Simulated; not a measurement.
A zone-centre phonon calculation of C (Cmme, 4 atoms in the cell) with the program.

Method: LDA (PW92), default PAW files made with PBE (plane waves).

```yaml
crystal:
  lattice:
    - [1.23086, -2.13468, 0.00000]
    - [1.23086, 2.13468, 0.00000]
    - [0.00000, 0.00000, 7.07132]
  atoms:
    - { symbol: C, position: [0.58314, 0.41686, 0.75572] }
    - { symbol: C, position: [0.41686, 0.58314, 0.24428] }
    - { symbol: C, position: [0.91686, 0.08314, 0.75572] }
    - { symbol: C, position: [0.08314, 0.91686, 0.24428] }
```

Reference input (self-consistent single point, DFT, LDA (PW92), plane waves, default PAW files made with PBE): basis.ecutwfc = 30.9 Ry; kpoints.mp_grid.grid = 15 15 5; hamiltonian.xc = lda; hamiltonian.pseudopotentials = {kind: paw} (the program's default PAW files); scf.occupations.method = gaussian; scf.occupations.width = 0.0073 Ry. This run's input differs from it in these lines:

Input:
```diff
@@ -11,3 +11,3 @@
 basis:
-  ecutwfc: 30.9 Ry
+  ecutwfc: 37.1 Ry
 kpoints:
@@ -18,7 +18,7 @@
 scf:
-  occupations: { method: gaussian, width: 0.0073 Ry }
-output:
-  forces: true
-  eigenvalues: true
-  stress: true
+  occupations: { method: fixed }
+phonons:
+  method: dfpt
+  dielectric: true
+  rigid_motions: translations
```

Output (repeated stretches shortened):

```
SCF iter   1: F=—  HF=-971.919304 eV  |F-HF|=—  |Δ(HF+E_count)|=         —  Δρ=6.50e-3  dr2=4.98e-3  ethr=1.77e-3  ⟨swp⟩=4.4  Hψ=32430  notcnv=0  defer=837
all-band conjugate gradients solve this SCF's bands
preconditioner: auto → none
SCF iter   2: F=—  HF=-971.918334 eV  |F-HF|=—  |Δ(HF+E_count)|=   9.70e-4  Δρ=3.03e-3  dr2=1.08e-3  ethr=3.12e-5  ⟨swp⟩=2.2  Hψ=13126  notcnv=0  defer=1125
SCF iter   3: F=—  HF=-971.918161 eV  |F-HF|=—  |Δ(HF+E_count)|=   1.73e-4  Δρ=4.01e-4  dr2=2.87e-4  ethr=6.73e-6  ⟨swp⟩=2.8  Hψ=11095  notcnv=0  defer=1126
SCF iter   4: F=—  HF=-971.918082 eV  |F-HF|=—  |Δ(HF+E_count)|=   7.91e-5  Δρ=8.51e-5  dr2=5.02e-6  ethr=1.79e-6  ⟨swp⟩=2.0  Hψ=10092  notcnv=0  defer=970
SCF iter   5: F=—  HF=-971.918081 eV  |F-HF|=—  |Δ(HF+E_count)|=   1.64e-6  Δρ=1.76e-5  dr2=4.70e-8  ethr=3.13e-8  ⟨swp⟩=2.4  Hψ=9893  notcnv=0  defer=39
SCF iter   6: F=—  HF=-971.918080 eV  |F-HF|=—  |Δ(HF+E_count)|=   3.82e-7  Δρ=2.24e-6  dr2=5.82e-10  ethr=2.94e-10  ⟨swp⟩=2.3  Hψ=10787  notcnv=0  defer=9
SCF iter   7: F=-971.918080 eV  HF=-971.918080 eV  |F-HF|=1.82e-12  |Δ(HF+E_count)|=  4.15e-10  Δρ=2.63e-7  dr2=8.71e-12  ethr=1.00e-12  ⟨swp⟩=8.1  Hψ=40501  notcnv=0
SCF 1 converged in 7 iterations: F = -971.918080 eV  dr2 = 8.71e-12
WARN: response: filled and empty bands overlap between k-points by at least 0.128381 eV. The response is that of the bands as a fill by count takes them …
   [... lines left out ...]
Crystal: 4 atoms, lattice volume = 37.160 Å³
WARN: field response: inside a basis, on 28×28×6 points, no mesh in reach settles it …
WARN: field response: ε∞ stands inside a basis, on 28×28×6 points …
   [... lines left out ...]
Step failed. What follows is not a result of the run: it is the report of the run's own solve, on kpoints, which converged after 7 SCF iterations.
Free energy (F): -971.918080 eV
Internal energy: -971.918080 eV  (E = F + TS)
E sigma→0 (E₀):  -971.918080 eV
Fermi energy:    6.100342 eV
End of that report.
Error: ε∞ and Z* were refused: bands filled by count may cross between the k-points, where they have no such tensors (the overlap found is 0.128381 eV). If they only come close, use a denser `kpoints.mp_grid`
The harmonic force constants that this run solved are whole in second_order_force_constants.tsv
```

The self-consistent cycle converged. The program stopped later, because filled and empty bands overlap in energy and may cross between the k-points of the mesh. Where they cross, ε∞ and Z* aren't defined. The force constants that it solved are unconverged on this k-mesh.

The starting cell, a stacking of flat graphite-like layers, comes from a database of computed structures (which also holds hypothetical and non-ambient phases and stackings), without a prior relaxation at this level. Its lattice was rescaled by up to half a per cent.

Cost on one core of a shared machine: roughly 4 min.
